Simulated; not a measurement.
System: interstitial H in beta Si3N4 (charge state +1). The step: one H atom jumps by itself; the atom moves 1.85 Å along (-0.03, 0.13, 0.50) of the unit cell; the moving atom starts with neighbours N at 1.04; Si at 2.18 Å and ends with N at 1.04; Si at 2.18 Å. A PBE band (plane-wave PAW, the Γ point alone, 84 host sites, 59 SCF runs with any check of the saddle's order, static, no finite-size correction) gives a forward barrier of 1.35 eV. The program found a first-order saddle point. The charge state is imposed; whether it is stable for some Fermi level was not computed. Sites that were not tried may lie lower.

Single points at the band's start and saddle point can refine it. Rough cost of one point, in units of the band's mean SCF on the same machine:

```
Level                                                     Cost of one point
--------------------------------------------------------  -----------------
PBE, a 2×2×2 k-point mesh shifted by half a step along c            about 5
r2SCAN at 500 eV, the Γ point alone                                 about 4
```

Which of these move the barrier by more than 0.1 eV, and how far does each move it?

PBE, a 2×2×2 k-point mesh shifted by half a step along c: -0.03 eV; r2SCAN at 500 eV, the Γ point alone: +0.14 eV. Each functional is compared with PBE at the same k-points.

The program is a first-principles code.
